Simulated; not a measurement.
The parent structure is HfN in the rock salt structure (space group Fm-3m, No. 225; a = 4.548 Å; relaxed with 0.1 eV smearing). Axes: x, y, z lie along the cube axes.

Level of theory: DFT with PBE, PAW potentials and a 420 eV plane-wave cutoff, spin-orbit coupling left out.

For the base:

The pressure is 0.0 GPa.

Modification: compressive biaxial strain of 1.50 % in the plane normal to [001], as in epitaxy on a mismatched substrate; the out-of-plane cell vector and the atoms relax.

Question: Predict the new energy relative to the base and pressure.

Answer: The energy increases by 11 meV/atom; the pressure (mean of the normal stresses, compression positive) goes from zero to 7.0 GPa.

No phonon test of stability was made. The final runs are not spin-polarised. An odd electron count without spin: HfN.
